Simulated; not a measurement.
Consider a (11-20) superlattice of 8 layers of GaP and 2 of GaAs (both in the wurtzite type), in-plane lattice that of GaAs; the cell holds Ga20P16As4 (GaP and GaAs held in this type, which need not be the stable form).

All values below come from PBE (plane waves to 420 eV, PAW). Spin–orbit coupling is left out; PBE gaps are too small against experiment. Its k-point mesh 5×5×2, Fermi–Dirac width 0.01 eV.

Task: Predict its period and gap.

Result: 
- period = 19.31 Å
- in-plane lattice vector = 7.013 Å
- strain of bulk GaP held on this lattice, in plane and along the normal = +4.32 and +4.35 %, then -1.72 %
- PBE gap of the superlattice over the mesh and listed points off it = 0.60 eV
